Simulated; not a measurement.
## SiO2 (Fd-3m, No. 227, 6 atoms in the cell; start mp-8352; a measured phase of this formula has another space group)

The numbers are results of HSE06 (PAW), not measurements.

Settings: plane-wave cutoff 460 eV, 6×6×6 k mesh, Fermi–Dirac smearing 0.01 eV, scalar-relativistic PAW data made under PBE.

Cell (relaxed with PBEsol):

```yaml
crystal:
  lattice:
    - [0.00000, 3.71558, 3.71558]
    - [3.71558, 0.00000, 3.71558]
    - [3.71558, 3.71558, 0.00000]
  atoms:
    - { symbol: Si, position: [0.25000, 0.25000, 0.25000] }
    - { symbol: Si, position: [0.00000, 0.00000, 0.00000] }
    - { symbol: O, position: [0.12500, 0.12500, 0.62500] }
    - { symbol: O, position: [0.12500, 0.62500, 0.12500] }
    - { symbol: O, position: [0.12500, 0.12500, 0.12500] }
    - { symbol: O, position: [0.62500, 0.12500, 0.12500] }
```

```yaml
band_gap: 7.13 eV (on the SCF k mesh)
```

Note: cell and atoms aren't relaxed at this level (pressure -2.0 GPa).

Static lattice: no zero-point or thermal effects.

It cost about 70 core-seconds (a rough figure) of CPU time.

A start named mp-… is a Materials Project structure, which need not be a measured phase.
